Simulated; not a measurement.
## Step by step: formation energy of Rb4Si23 (Pm-3n) from the elements

We look at the formation energy of Rb4Si23 (Pm-3n) from the elements. Reaction: 4 Rb (bcc) + 23 Si (diamond) → Rb4Si23 (Pm-3n). The sign is products less reactants. The value is per atom of the solid.

Rb4Si23 (Pm-3n), 54 atoms in the cell; this is a structure built by hand that this text hasn't matched to a measured one. Conventional cell: a = b = c = 10.415 Å, α = β = γ = 90.00°.

The program with PAW potentials; structures come from PBE relaxations, nuclei static, no net charge. The program runs with its default PAW set. Other levels take these structures. The lattices are those relaxed with PBE, so at other levels the solids can be strained, which adds to the spread. Larger cells are relaxed from a start prepared with the learned potential CHGNet, on a coarser mesh till forces fall under 0.03 eV/Å, which some starts already meet. A dispersion term (D3(BJ), or D4 for r2SCAN) was computed beside these levels and is taken off wherever the name lacks it.

Total energies of the cells in eV, at zero smearing width. They compare only within one column; the weights balance every element.

```csv
cell,atoms,weight,PBE,PBEsol
Rb4Si23 (Pm-3n),54,+1,-55385.56453,-54326.39410
Rb (bcc),1,−8,-3267.34951,-3216.99027
Si (diamond),2,−23,-1271.61962,-1242.97967
```

PBE: (-55385.56453) − 8 × (-3267.34951) − 23 × (-1271.61962) = 0.483 eV; dividing by 54 atoms gives 0.01 eV/atom.

PBEsol: (-54326.39410) − 8 × (-3216.99027) − 23 × (-1242.97967) = -1.939 eV; dividing by 54 atoms gives -0.04 eV/atom.

What follows from the PBE value: A formula unit of Rb4Si23 has 27 atoms, so it forms with 0.0089 × 27 = 0.240 eV, or 23.2 kJ/mol at 96.485 kJ/mol per eV.
